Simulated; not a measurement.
WP$_{2}$ (space group Cmc2_1, No. 36)

WP2 has the orthorhombic space group Cmc2₁ (No. 36), Pearson symbol oS12. Conventional cell: a = 3.149 Å, b = 11.136 Å, c = 4.953 Å, α = β = γ = 90.00°. P1 on 4a sees 1 P at 2.161 Å and 4 W at 2.474–2.479 Å. P2 on 4a has 1 P at 2.161 Å and 3 W at 2.478–2.484 Å. W on 4a has 7 P at 2.474–2.484 Å and 4 W at 3.149–3.232 Å. (Neighbours: up to the widest gap in distance over summed covalent radii, below 1.35, at either atom; cation-cation and far metal-metal contacts left out.)
(The calculation used a cell of 6 atoms; values per cell refer to that cell.)

Calculations: PBEsol (PAW; 420 eV plane waves; spin-orbit coupling left out). Γ-centred 15×15×10 mesh, Fermi–Dirac width 0.05 eV.

| Quantity | Value |
|---|---|
| Volume per atom | 14.47 Å³ |
| Density | 9.40 g/cm³ |
| Band gap | zero |
| Total energy | -3912.703 eV/atom (σ→0; compares only within this code and set-up) |

Spin-orbit coupling, missing from the scalar runs, can matter with W. No phonon test of stability was made. All final runs are without spin polarisation. The zero gap is no artefact of the functional: WP2 is a semimetal, and its filled and empty bands overlap by about 0.49 eV here.
